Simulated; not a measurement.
Perfect supercell of zinc-blende AlP. Level of theory: PBE, PAW (plane waves to 420 eV).

Input file:

Input:
```yaml
crystal:
  lattice:
    - [5.50827039, 0.0, 0.0]
    - [0.0, 0.0, -5.50827039]
    - [0.0, 5.50827039, 0.0]
  atoms:
    - { symbol: Al, position: [0.0, 0.0, 0.0] }
    - { symbol: Al, position: [0.0, 0.5, 0.5] }
    - { symbol: Al, position: [0.5, 0.0, 0.5] }
    - { symbol: Al, position: [0.5, 0.5, 0.0] }
    - { symbol: P, position: [0.25, 0.25, 0.75] }
    - { symbol: P, position: [0.25, 0.75, 0.25] }
    - { symbol: P, position: [0.75, 0.25, 0.25] }
    - { symbol: P, position: [0.75, 0.75, 0.75] }
  supercell: [2, 2, 2]
basis:
  ecutwfc: 420
  ecutrho_ratio: 4
  xc_grid: 2
kpoints:
  mp_grid: { grid: [2, 2, 2], shift: [0.5, 0.5, 0.5] }
hamiltonian:
  xc: pbe
  dispersion: none
  pseudopotentials: { kind: paw }
scf:
  n_extra_bands: 10
  occupations: { method: fermi_dirac, width: 0.01 }
checkpoint:
  read: host.run
  write: host.mesh.run
  write_every: 1000
  write_wavefunctions: false
output:
  forces: true
  eigenvalues: true
  eigenstates:
    kpoints:
      - [0.0, 0.0, 0.0]
    e_range: [-2.6, 2.6]
    localisation: true
```

Output (later SCF tables left out, long numbers rounded):

```
WARN dft: RAYON_NUM_THREADS=4 ignored (pool sized by the plan → 4); use --threads N
Pseudopotentials: kind: paw
Pseudopotential: Al, paw, valence charge 3
Pseudopotential: P, paw, valence charge 5
Functional definition: PBE
Crystal: 64 atoms, lattice volume = 1337.013 Å³
Basis set: ecut = 420 eV, 26001 PW (Γ), exchange–correlation on 150×150×150 points (8 copies of the dense FFT grid, shifted against one another)
Bands: 138, of which v1, the nominal top of the filled ones, is band 128 counted from 1 (127 counted from 0)
Symmetry: 768 space group operations
Space group: F-43m (ITA 216), of the structure as read, at distance tolerance 1.1e-4 Å
k-points: 1 of 8 (time reversal used)
Initial density: read from a saved state, or passed on in memory by an earlier SCF of this step, an earlier step, the calling program or the single point that …
Stability of the state it starts from, as read at its close in the unpolarized treatment …
Initial wavefunctions: pseudopotential atomic-orbital guess
Eigensolver: davidson
Functional: x = pbe(κ = 0.804, μ = 0.219515), c = pbe(β = 0.066725)
iter 1 solved again at ethr=4.90e-9 eV; its pass at ethr=3.10e-3 eV (dr2=1.25e-5 eV) is discarded
SCF iter   1: F=—  HF=-41422.190197 eV  |F-HF|=—  |Δ(HF+E_count)|=         —  Δρ=1.14e-6  dr2=2.36e-8  ethr=4.90e-9  ⟨swp⟩=6.0  Hψ=1460  notcnv=0
all-band conjugate gradients solve this SCF's bands
preconditioner: auto → Resta (q_TF=auto, 2.071 Å⁻¹)
SCF iter   2: F=-41422.190197 eV  HF=-41422.190197 eV  |F-HF|=1.64e-8  |Δ(HF+E_count)|=   1.67e-8  Δρ=7.26e-7  dr2=1.05e-8  ethr=9.21e-12  ⟨swp⟩=10.0  Hψ=613  notcnv=0
SCF 1 converged in 2 iterations: F = -41422.190197 eV  dr2 = 1.05e-8
NSCF: frozen V_eff on 1 k-points
SCF converged after 2 iterations
Free energy (F): -41422.190197 eV
Harris-Foulkes:  -41422.190197 eV  (|F-HF|=1.64e-8)
Internal energy: -41422.190197 eV  (E = F + TS)
E sigma→0 (E₀):  -41422.190197 eV
Fermi energy:    5.763754 eV
--- Per-component energies (eV) ---
  E_band       = 106.490814
  E_kinetic    = 2979.233382
  E_local      = -2692.911711  (includes V_loc(G=0)·N_el)
  E_nonlocal   = 1421.702837
  E_hartree    = 815.040192
  E_xc         = -3240.020949
  E_vxc        = -2869.968530  (∫ρ·V_xc dr)
  E_paw        = -33178.745021  (= ΣΔE_a)
  E_vpaw       = -361.648124  (= ΣTr[D̂ρ^β])
  E_aug_tail   = 0.000030  (compensation charges beyond the density's cutoff)
  E_ewald      = -7526.488958
  E_smearing   = -0.000000  (= −TS)
  E_closure    = -0.000000  (closes the sum)
  Σ components = -41422.190197   (vs F -41422.190197, Δ=0.00e0)
  [band-id]    e_kinetic+e_local+e_nonlocal+2·e_hartree+e_vxc+e_vpaw+e_augmentation_tail = 106.488269   (vs E_band 106.490814, Δ=-2.54e-3)
--- Band table (eV) ---
  k-point 0: bands = [bands 117 to 138 of 138] ["3.9792", "3.9792", "4.0403", "4.0403", "4.0403", "4.1316", "4.1316", "4.3559", "4.3559", "4.3559", "4.6496", "4.6496", "6.8820", "6.8820", "6.8820", "7.5614", "7.5614", "7.5614", "7.6476", "7.9172", "7.9172", "7.9172"]
```
